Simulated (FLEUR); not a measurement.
Worked example: self-consistent single point of LaNi₂ (Fd-3m, 6 atoms in the cell) in FLEUR.

Computed with PBEsol, all-electron FLAPW (FLEUR), scalar-relativistic valence run with FLEUR.

The change in words: lattice scaled by 0.98. Reference geometry:
```xyz
6
Lattice="0.0000 3.6531 3.6531 3.6531 0.0000 3.6531 3.6531 3.6531 0.0000" Properties=species:S:1:pos:R:3 pbc="T T T"
La     5.4797     5.4797     5.4797
La     3.6531     3.6531     3.6531
Ni     2.7399     2.7399     0.9133
Ni     2.7399     0.9133     2.7399
Ni     0.9133     0.9133     0.9133
Ni     0.9133     2.7399     2.7399
```

Reference input (self-consistent single point, DFT, PBEsol, all-electron FLAPW (FLEUR), scalar-relativistic valence): Kmax = 3.8 1/bohr; GmaxXC = 15.2 1/bohr; xcFunctional = PBEs; jspins = 1; l_soc = F; mode = gauss; fermiSmearingEnergy = 0.00999582 Htr; mesh (inpgen div1-3) = 8 8 8; inpgen gamma flag = true; Gmax = 15.2 1/bohr; numbands = 0; maxIterBroyd = 15. This run's input differs from it in these lines:

```diff
@@ -3,5 +3,5 @@
 &input film=f /
-0.0000000000 3.6531450000 3.6531450000
-3.6531450000 -0.0000000000 3.6531450000
-3.6531450000 3.6531450000 -0.0000000000
+0.0000000000 3.5800820000 3.5800820000
+3.5800820000 0.0000000000 3.5800820000
+3.5800820000 3.5800820000 0.0000000000
 1.8897261246
@@ -48,5 +48,5 @@
          <bravaisMatrix>
-            <row-1>    0.0000000000000000     6.9034435434518659     6.9034435434518659</row-1>
-            <row-2>    6.9034435434518659     0.0000000000000000     6.9034435434518659</row-2>
-            <row-3>    6.9034435434518659     6.9034435434518659     0.0000000000000000</row-3>
+            <row-1>    0.0000000000000000     6.7653744836102172     6.7653744836102172</row-1>
+            <row-2>    6.7653744836102172     0.0000000000000000     6.7653744836102172</row-2>
+            <row-3>    6.7653744836102172     6.7653744836102172     0.0000000000000000</row-3>
          </bravaisMatrix>
```

Output, abridged:

```
 Iteration:     1   Distance:      17.10281381 me/bohr^3
 Iteration:     2   Distance:      10.13027056 me/bohr^3
 Iteration:     3   Distance:       7.68374424 me/bohr^3
 Iteration:     4   Distance:      11.90956778 me/bohr^3
 Iteration:     5   Distance:      12.17698319 me/bohr^3
   [... 13 lines left out ...]
 Iteration:    19   Distance:       0.00005981 me/bohr^3
 Iteration:    20   Distance:       0.00002974 me/bohr^3
 Iteration:    21   Distance:       0.00001760 me/bohr^3
 Iteration:    22   Distance:       0.00000094 me/bohr^3
 Run finished successfully
 Stop message:
   Structural relaxation: Done

[file out, last iteration]
             iter=     23
[...]
          total density-effective poten   -3.8280333821E+04
          total charge density-energy d   -6.5121546149E+02
 Updated energy parameters for spin:           1
[...]
 fermi energy and band-weighting factors:
   [... 6 lines left out ...]

[...]
FERMIE:
          first approx. to ef    (T=0)  :   0.485683 htr   (energy of the highest occ. eigenvalue)
          number of occ. states  (T=0)  :       1250
          first approx. to seigv (T=0)  : -29.883353 htr
          sum of weights of occ. states :  43.080078
          sum of semicore charge        :   0.000000 e
          fermi energy=   0.48483 har   work function= -13.19299 ev
          number of valence electrons=  86.00000
   [... lines left out ...]
          total moment                 =     0.00000
 Direct bandgap for spin            1 :    1.2721607298434301E-002  Htr
 ---->    free energy=                    -23067.0804842533 htr
   [... lines left out ...]
      extrapolation for T->0
 ---->    total electron energy=          -23067.0804842533 htr
 ***** TOTAL FORCES ON ATOMS *****
 TOTAL FORCE FOR ATOM TYPE=  1  X= -5.074   Y= -5.074   Z= -5.074
                       FX_TOT= 0.000000 FY_TOT= 0.000000 FZ_TOT= 0.000000
 TOTAL FORCE FOR ATOM TYPE=  2  X=  3.383   Y=  3.383   Z=  0.000
                       FX_TOT= 0.000000 FY_TOT= 0.000000 FZ_TOT= 0.000000
 Structural relaxation: Done
```

The run converged in 22 iterations. FLEUR gives forces in its relaxation mode, with a further iteration, so its stop message speaks of a relaxation. Against the reference run the total energy rises by 5.3 meV/atom. In the gauss mode the program prints no entropy term, so the log's free energy and its value for T->0 are both the internal energy at this smearing, and the small difference may shift with a narrower one.

The starting cell comes from a database of computed structures (which also holds hypothetical and non-ambient phases and stackings), without a prior relaxation at this level. For this run, on top of that: lattice scaled by 0.98. Spin polarisation is off. Values depend on the basis (sphere radii, cutoffs, local orbitals), which need not be converged. The log's line on a gap gives a spacing of levels on this mesh, which the program prints for metals too.

Cost on one core of a shared machine: roughly 4 min.
